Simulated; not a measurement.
Consider InSb in the rock salt structure (space group Fm-3m, No. 225).

```
CELL_PARAMETERS angstrom
      0.00000     3.04388     3.04388
      3.04388     0.00000     3.04388
      3.04388     3.04388     0.00000
ATOMIC_POSITIONS crystal
  Sb 0.00000 0.00000 0.00000
  In 0.50000 0.50000 0.50000
```

Cartesian axes are those of the cell as printed.

Method: r2SCAN (PAW; 500 eV plane waves; no spin-orbit coupling).

One change was made to it. Results:

The energy grows by 88 meV/atom; the pressure goes from zero to -5.5 GPa; the space group stays Fm-3m (No. 225).

**Question.** Which change produced these results?
A) uniaxial strain ε_yy = +0.20 %
B) isotropic strain +4.96 %
C) uniaxial strain ε_yy = +1.34 %
D) isotropic strain −1.11 %
E) biaxial strain −2.26 %, plane normal [110]

**Answer.** B, isotropic strain +4.96 %. For comparison, the energy relative to the base in the other runs: biaxial strain −2.26 %, plane normal [110], with the cell relaxed along the normal, gives +6.6 meV/atom; uniaxial strain ε_yy = +0.20 % gives 0.0 meV/atom; isotropic strain −1.11 % gives +5.6 meV/atom; uniaxial strain ε_yy = +1.34 % gives +1.8 meV/atom.

Each relaxation kept the symmetry of its starting cell; stability was not tested. At ambient pressure InSb takes the zinc blende structure, so the rock salt cell at zero pressure is a hypothetical one.
